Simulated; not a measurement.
The reference is HfO2 in the fluorite structure (space group Fm-3m, No. 225; a = 5.0589 Å). Axes: x, y, z lie along the cube axes.

Method: r2SCAN, PAW, cutoff 500 eV, without spin-orbit coupling, earlier PAW set.

Before the change:

- Volume per atom = 10.79 Å³
- Pressure = 0.00 GPa

It is then changed as follows: tensile biaxial strain of 4.62 % in the plane normal to [001], as in epitaxy on a mismatched substrate; the out-of-plane cell vector relaxes, while symmetry holds the atoms at their fluorite sites in the three-atom cell, so that the oxygen shifts of the tetragonal phase are excluded.

Problem. What happens to the volume per atom?

Solution. The volume per atom grows by 0.86 Å³ to 11.65 Å³.

Problem. Estimate the effect on the pressure.

Solution. The pressure (mean of the normal stresses, compression positive) goes from zero to -17.47 GPa.

No phonon test of stability was made. This is not the structure that HfO2 has at room temperature and ambient pressure.
